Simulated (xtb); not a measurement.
xtb 6.7.1, GFN2-xTB: W(NtBu)(S)(Br)(SH) (CC(C)(C)[N]=[W](=[S])([SH])[Br]), 19 atoms. The geometry is a generated start, not checked to be a minimum at this level.

```
Property                                                                                                        Value
------------------------  -------------------------------------------------------------------------------------------
method                                                                                                       GFN2-xTB
--acc                                                                                                     1 (default)
--etemp (K)                                                                                             300 (default)
detailed input (--input)  none: ANC optimiser, Lindh (1995) Hessian, microcycle=20, maxdispl=1.0, hlow=0.01 (default)
basis functions                                                                                                    70
valence electrons                                                                                                  56
```

```xyz
19

W     -0.3320     1.4656     1.7832
N     -0.3589     0.5845     0.2480
C      0.0995    -0.3660    -0.6783
C      0.8903    -1.4196     0.1229
C     -1.0760    -1.0269    -1.4156
C      1.0276     0.3548    -1.6760
H      1.2720    -2.1974    -0.5318
H      1.7242    -0.9318     0.6337
H      0.2372    -1.8647     0.8740
H     -0.7104    -1.8140    -2.0675
H     -1.7670    -1.4541    -0.6921
H     -1.6072    -0.2897    -2.0109
H      1.4548    -0.3556    -2.3783
H      0.4662     1.1074    -2.2268
H      1.8302     0.8504    -1.1272
S      0.8344     0.4128     3.2989
Br     0.7396     3.5961     1.4487
S     -2.5652     1.5335     2.5704
H     -2.1593     1.8146     3.8247
```

Charge 0 and multiplicity 1 are set for this test and not shown to be the ground state.

The structure is relaxed from this start with --opt LEVEL for the levels crude, sloppy, loose, lax, normal, tight, vtight, extreme, once each. Up to the end of the extreme run atoms move by at most 1.8 Å along an axis.

**Question.** What is the loosest level that ends within 5 meV of the extreme run, and how many cycles does it take?

**Answer.** normal: 50 cycles against 65, ending 0.29 meV above.

| level | cycles | energy above the extreme run (meV) | gradient norm (eV/Å) |
|---|---|---|---|
| crude | 1 | 50 | 0.11 |
| sloppy | 1 | 50 | 0.11 |
| loose | 1 | 50 | 0.11 |
| lax | 1 | 50 | 0.11 |
| normal | 50 | 0.29 | 0.044 |
| tight | 54 | 0.039 | 0.0080 |
| vtight | 59 | under 0.01 | 0.0024 |
| extreme | 65 | — | 0.0018 |
